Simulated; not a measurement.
Tetragonal perovskite PbTiO₃, treated with r²SCAN (PAW).

Settings: plane-wave cutoff 600 eV, 6×6×6 k mesh, no spin polarisation, scalar-relativistic PAW data made under PBE.

Computed at the level's own relaxed cell.

Hill averages of the elastic tensor: K = 73.0 GPa, G = 44.0 GPa. Volume 13.245 Å³/atom, mean atomic mass 60.613 u.

**Question.** Work out the density, the sound velocities of a polycrystal and the elastic Debye temperature at this level.

**Answer.** ρ = 1.66054 × 60.613/13.245 = 7.599 g/cm³. v_l = √[(K + 4G/3)/ρ] = 4.163 km/s and v_t = √(G/ρ) = 2.406 km/s. The mean follows from 3/v_m³ = 1/v_l³ + 2/v_t³: v_m = 2.671 km/s. Θ_D = (ħ/k_B) v_m (6π²/V)^(1/3) = 76.38 K Å s/km × 2.671 × 1.6474 Å⁻¹ = 336 K, counting all atoms of the cell.
